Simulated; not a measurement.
Consider ZrO2 (space group P4_2/nmc, No. 137; a = 3.584 Å, c = 5.177 Å). Axes: x, y, z lie along a, b, c of the conventional cell.

Modification: a pure shear with ε_xy = ε_yx = -0.0135; the atoms relax in the strained cell.

Levels (PAW): PBEsol (420 eV, no spin-orbit coupling); r2SCAN (500 eV, no spin-orbit coupling); HSE06 (420 eV, scalar-relativistic without spin-orbit coupling).

At the geometry relaxed with PBEsol, these levels gave the following band gaps, in shuffled order: (a) 4.56 eV, (b) 3.95 eV, (c) 5.66 eV.

Problem. Match each gap to its level.

Solution. (a) r2SCAN; (b) PBEsol; (c) HSE06.

Single points use the geometry relaxed with PBEsol. HSE06 was sampled on its mesh, a few special points and the semilocal edge points, so its gap is an upper bound. No phonon test of stability was made. This is not the structure that ZrO2 has at room temperature and ambient pressure.
